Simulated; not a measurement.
# (CdO)7/(HfC)7 rock salt (110) superlattice on CdO

A (110) superlattice of 7 layers of CdO and 7 of HfC (both in the rock salt type), in-plane lattice that of CdO; the cell holds Cd7O7Hf7C7.

The numbers are results of PBE (plane waves to 420 eV, PAW), not measurements. No spin–orbit coupling. Its k-point mesh 11×8×2, Fermi–Dirac width 0.05 eV.

```
Property                                                                                                                                                                             Result
----------------------------------------------------------------------  -------------------------------------------------------------------------------------------------------------------
period                                                                                                                                                                              23.32 Å
in-plane lattice vector                                                                                                                                                             3.371 Å
strain of bulk HfC held on this lattice, in plane and along the normal                                                                                                +2.50 %, then -1.13 %
band offsets                                                            not given, since the middle of a layer isn't like its bulk (the averaged potential bends, or planes rumple or pair)
```

```xyz
28
Lattice="3.3711 0.0000 0.0000 0.0000 4.7682 0.0000 0.0000 0.0000 23.3177" Properties=species:S:1:pos:R:3 pbc="T T T"
Cd     0.0000     0.0000    -0.0412
O      0.0000     2.3841    -0.1665
Cd     1.6856     2.3841     1.7761
O      1.6856     0.0000     1.7222
Cd     0.0000     0.0000     3.4190
O      0.0000     2.3841     3.3943
Cd     1.6856     2.3841     5.1149
O      1.6856     0.0000     5.1149
Cd     0.0000     0.0000     6.8107
O      0.0000     2.3841     6.8355
Cd     1.6856     2.3841     8.4536
O      1.6856     0.0000     8.5076
Cd     0.0000     0.0000    10.2710
O      0.0000     2.3841    10.3963
Hf     1.6856     2.3841    11.8952
C      1.6856     0.0000    11.9776
Hf     0.0000     0.0000    13.4989
C      0.0000     2.3841    13.4774
Hf     1.6856     2.3841    15.1516
C      1.6856     0.0000    15.1554
Hf     0.0000     0.0000    16.7738
C      0.0000     2.3841    16.7738
Hf     1.6856     2.3841    18.3959
C      1.6856     0.0000    18.3921
Hf     0.0000     0.0000    20.0486
C      0.0000     2.3841    20.0701
Hf     1.6856     2.3841    21.6523
C      1.6856     0.0000    21.5699
```
